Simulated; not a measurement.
Start from BP in the zinc blende structure (space group F-43m, No. 216; a = 4.548 Å).

Method: PBE, no spin-orbit coupling.

Strains are applied to the cell and any free atomic positions relax.

One change was made to it. Results:

```json
[
 {"quantity": "hole mass (degenerate bands, along [100])", "base": "0.26, 0.26, 0.33 mₑ (at Γ)", "after": "0.26, 0.26, 0.34 mₑ (at Γ)"},
 {"quantity": "smallest direct gap", "base": "3.39 eV", "after": "3.42 eV"},
 {"quantity": "pressure", "base": "0.01 GPa", "after": "2.51 GPa"},
 {"quantity": "band gap", "base": "1.25 eV", "after": "1.23 eV"}
]
```

Question: Which change produced these results?
(A) isotropic strain −2.50 %
(B) isotropic strain −1.50 %
(C) isotropic strain −0.50 %
(D) isotropic strain −1.00 %
(E) isotropic strain +0.50 %

Answer: C, isotropic strain −0.50 %. For comparison, the hole mass in three other runs: isotropic strain −1.00 % gives 0.25, 0.25, 0.35 mₑ (at Γ); isotropic strain +0.50 % gives 0.26, 0.26, 0.33 mₑ (at Γ); isotropic strain −2.50 % gives 0.25, 0.25, 0.37 mₑ (at Γ).

Effective masses come from finite differences of ±0.01 Å⁻¹. Gaps are read on the SCF mesh and a high-symmetry path. No phonon test of stability was made.
